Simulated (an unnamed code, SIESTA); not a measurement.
# One structure in several programs: CsLaMg₆ (Amm2, 8 atoms in the cell)

Self-consistent single point.

```
CsLaMg6
1.0
    5.00070     0.00000     0.00000
    0.00000     3.92493     6.64447
    0.00000    -3.92493     6.64447
Cs La Mg
1 1 6
Direct
  0.50000   0.28757   0.28757
  0.50000   0.88735   0.88735
  0.50000   0.38904   0.77944
  0.50000   0.77944   0.38904
  0.00000   0.25328   0.65608
  0.00000   0.65608   0.25328
  0.00000   0.68922   0.68922
  0.00000   0.07654   0.07654
```

Shared settings, as the unnamed code writes them: kpoints.mp_grid.grid = 3 3 3; magnetization.spin_orbit = true; scf.occupations.method = fermi_dirac; scf.occupations.width = 0.0073 Ry. Potentials and cutoffs stand in the table.

```csv
code,model,pressure (GPa),largest force (eV/Å),cutoff
unnamed code,"PBEsol with spin-orbit coupling, PAW files made with PBE",-0.83,0.154,30.9 Ry
SIESTA,"GGA PBEsol with spin-orbit coupling, numerical atomic orbitals TZP, PseudoDojo PBEsol fully relativistic norm-conserving potentials (rewritten from UPF to PSML)",–,0.310,grid 400 Ry
```

Size of the force on each atom (eV/Å): Sizes of forces hide their directions.

| code | Cs1 | La2 | Mg3 | Mg4 | Mg5 | Mg6 | Mg7 | Mg8 |
|---|---|---|---|---|---|---|---|---|
| unnamed code | 0.023 | 0.049 | 0.053 | 0.053 | 0.154 | 0.154 | 0.110 | 0.030 |
| SIESTA | 0.091 | 0.057 | 0.068 | 0.068 | 0.310 | 0.310 | 0.027 | 0.200 |

A dash marks a value that a program does not give, or that is left out as unsure.

The spread over the programs that give each value: largest force within 0.156 eV/Å.

SIESTA uses small atom-centred bases, whose incompleteness enters pressures, forces and empty levels differently from a plane-wave cutoff.

The shared mesh is coarse (it stands for a supercell whose shortest vector is 15 Å), so the values are not converged in it.

The starting cell comes from a database of computed structures (which also holds hypothetical and non-ambient phases and stackings), without a prior relaxation at this level.

Keys are those of the unnamed code.
